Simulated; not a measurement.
# TiRu (Pm-3m) against Mo in narrow wires

TiRu (Pm-3m): ρ₀ = 5.15 μΩ·cm, ℓ = 34.4 nm. Mo (Im-3m) has a bulk resistivity ρ₀ of 5.36 μΩ·cm and a mean free path ℓ of 12.6 nm. Both at 300 K by PBEsol, DFPT electron-phonon coupling, linearised Boltzmann equation (plane waves, PAW, scalar-relativistic); third figures are kept for the arithmetic, and halving the electron mesh moves ρ₀ by up to 4 and 1 % at 300 K, and ℓ by up to 2 and 2 % (the most at any temperature). Cell of TiRu (Pm-3m): a = 3.0460 Å, b = 3.0460 Å, c = 3.0460 Å, α = 90.00°, β = 90.00°, γ = 90.00°. On Mo: eigensolver warning.

Square wire of width d: ρ = ρ₀ {1 + (3/4)(1 − p) ℓ/d + (3/2) [R/(1 − R)] ℓ/D}, with p = 0, R = 0.5, D = d.

Reduce the formula and give each metal's size term.

With D = d the size term is Kρ₀ℓ/d, K = 0.75 × 1.0 + 1.5 × 0.5/0.50 = 2.25. TiRu (Pm-3m): ρ₀ℓ = 17.7×10⁻¹⁶ Ω·m², ρ = 5.15 + 400/d. Mo: 6.75×10⁻¹⁶ Ω·m², ρ = 5.36 + 152/d (μΩ·cm, d in nm).

By these numbers, does TiRu (Pm-3m) have the lower resistivity in narrow wires, in wide ones, or in both?

TiRu (Pm-3m) is lower in wide wires alone: its ρ₀ is smaller, its ρ₀ℓ larger. One of the two differences is smaller than the summed mesh changes, so finer meshes could alter this.

Tabulate ρL/d² for L = 1 μm against the trench width w, where the metal fills the whole trench (d = w). Take w = 9, 14, 18, 36 nm.


| w (nm) | ρ, TiRu (Pm-3m) (μΩ·cm) | Ω/μm, TiRu (Pm-3m) | ρ, Mo (μΩ·cm) | Ω/μm, Mo |
|---|---|---|---|---|
| 9 | 49 | 6100 | 22 | 2700 |
| 14 | 34 | 1720 | 16.2 | 830 |
| 18 | 27 | 840 | 13.8 | 430 |
| 36 | 16.2 | 125 | 9.6 | 74 |

The line of Mo has the lower resistance at w = 9, 14, 18, 36 nm. For TiRu (Pm-3m), d lies under 0.3 ℓ at w = 9 nm, where the formula is only a guide.

The formula is the first-order form of the Fuchs-Sondheimer and Mayadas-Shatzkes models for a square wire of an isotropic metal and fails where d lies far under ℓ. Specularity, reflection and grain size are typed assumptions. ℓ is weighted by the current that each state carries; one path shared by all states gives a smaller ρ₀ℓ, by an amount that differs from metal to metal. Only harmonic phonons scatter in ρ₀; disorder, surface states and the phase's stability aren't judged.

Formula and space group known from diffraction (Crystallography Open Database), not checked to be the room-temperature form: TiRu (Pm-3m).
